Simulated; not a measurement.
Worked example: self-consistent single point of ZnAl₂O₄ (Fd-3m, 14 atoms in the cell) in the unnamed code.

Computed with PBEsol+U, PAW files made with PBE (plane waves; the unnamed code).

```
CELL_PARAMETERS angstrom
      0.00000     4.02477     4.02477
      4.02477     0.00000     4.02477
      4.02477     4.02477     0.00000
ATOMIC_POSITIONS crystal
  Al 0.62500 0.12500 0.62500
  Al 0.12500 0.62500 0.62500
  Al 0.62500 0.62500 0.12500
  Al 0.62500 0.62500 0.62500
  Zn 0.00000 0.00000 0.00000
  Zn 0.25000 0.25000 0.25000
  O  0.38900 0.83300 0.38900
  O  0.41700 0.86100 0.86100
  O  0.38900 0.38900 0.83300
  O  0.86100 0.41700 0.86100
  O  0.38900 0.38900 0.38900
  O  0.86100 0.86100 0.86100
  O  0.83300 0.38900 0.38900
  O  0.86100 0.86100 0.41700
```

Reference input (self-consistent single point, DFT, PBEsol, plane waves, PAW files made with PBE): basis.ecutwfc = 420 eV; kpoints.mp_grid.grid = 4 4 4; hamiltonian.xc = pbesol; hamiltonian.pseudopotentials = {kind: paw} (the program's default PAW files); scf.occupations.method = gaussian; scf.occupations.width = 0.05 eV. This run's input differs from it in these lines:

Unnamed-code input:
```diff
@@ -31,2 +31,6 @@
     kind: paw
+  hubbard:
+    sites:
+      - { species: Zn, l: d, u_eff: 1.0 }
+    projectors: ortho-atomic
 scf:
```

Log, with long lists cut:

```
SCF iter   1: F=—  HF=-13168.522174 eV  |F-HF|=—  |Δ(HF+E_count)|=         —  Δρ=1.24e-1  dr2=1.40e1  ethr=3.10e-3  ⟨swp⟩=7.4  Hψ=2020  notcnv=0  defer=13
all-band conjugate gradients solve this SCF's bands
preconditioner: auto → Resta (q_TF=auto, 2.535 Å⁻¹)
SCF iter   2: F=—  HF=-13164.501462 eV  |F-HF|=—  |Δ(HF+E_count)|=    4.02e0  Δρ=3.62e-2  dr2=1.16e0  ethr=3.10e-3  ⟨swp⟩=3.1  Hψ=944  notcnv=0  defer=60
   [... lines left out ...]
SCF iter   6: F=—  HF=-13164.005995 eV  |F-HF|=—  |Δ(HF+E_count)|=   5.99e-5  Δρ=7.29e-4  dr2=3.12e-4  ethr=7.98e-6  ⟨swp⟩=2.0  Hψ=714  notcnv=0  defer=60
SCF iter   7: F=—  HF=-13164.006236 eV  |F-HF|=—  |Δ(HF+E_count)|=   2.41e-4  Δρ=9.83e-5  dr2=1.16e-5  ethr=3.72e-7  ⟨swp⟩=2.0  Hψ=645  notcnv=0  defer=60
SCF iter   8: F=—  HF=-13164.006246 eV  |F-HF|=—  |Δ(HF+E_count)|=   1.01e-5  Δρ=1.86e-5  dr2=4.94e-7  ethr=1.39e-8  ⟨swp⟩=2.2  Hψ=706  notcnv=0  defer=60
SCF iter   9: F=-13164.006246 eV  HF=-13164.006246 eV  |F-HF|=3.23e-9  |Δ(HF+E_count)|=   2.97e-7  Δρ=3.62e-6  dr2=1.21e-8  ethr=1.19e-10  ⟨swp⟩=14.8  Hψ=2656  notcnv=0
SCF 1 converged in 9 iterations: F = -13164.006246 eV  dr2 = 1.21e-8
Free energy (F): -13164.006246 eV
Internal energy: -13164.006246 eV  (E = F + TS)
E sigma→0 (E₀):  -13164.006246 eV
Fermi energy:    9.585528 eV
--- Forces (eV/Å), atoms counted from 1 ---
  atom   1  Al    -0.00000000    -0.00000000    -0.00000000
  atom   2  Al    -0.00000000    -0.00000000     0.00000000
  atom   3  Al    -0.00000000     0.00000000    -0.00000000
  atom   4  Al     0.00000000    -0.00000000     0.00000000
  atom   5  Zn     0.00000000    -0.00000000     0.00000000
  atom   6  Zn     0.00000000    -0.00000000    -0.00000000
  atom   7  O      0.05141536    -0.05141536     0.05141536
  atom   8  O      0.05141536    -0.05141536    -0.05141536
  atom   9  O      0.05141536     0.05141536    -0.05141536
   [... lines left out ...]
--- Stress (GPa, compression-positive) ---
        3.387131       0.000000       0.000000
       -0.000000       3.387131      -0.000000
       -0.000000      -0.000000       3.387131
  P = ⅓ Tr σ = 3.3871 GPa (33.871 kbar)
  The stress holds the Pulay correction. Without it, at fixed plane waves, as pw.x and ABINIT print it: P = 2.8715 GPa
Occupation matrices written to occupation_matrices
```

The run converged in 9 iterations. Against the reference run the pressure hardly changes (3.32 to 3.39 GPa), the largest force goes from 0.099 to 0.089 eV/Å and the gap on the mesh goes from 4.090 to 4.143 eV.

The starting cell has typed, rounded lattice constants, without a prior relaxation at this level. Its lattice was rescaled by a random factor within 2.5 % of one. Spin polarisation is off. The U value is a test value. With a pressure of about 3 GPa the cell is away from its equilibrium volume at this level. The unnamed code's pressure includes its estimate of the finite-basis (Pulay) stress. Without the estimate this run gives 2.87 GPa.
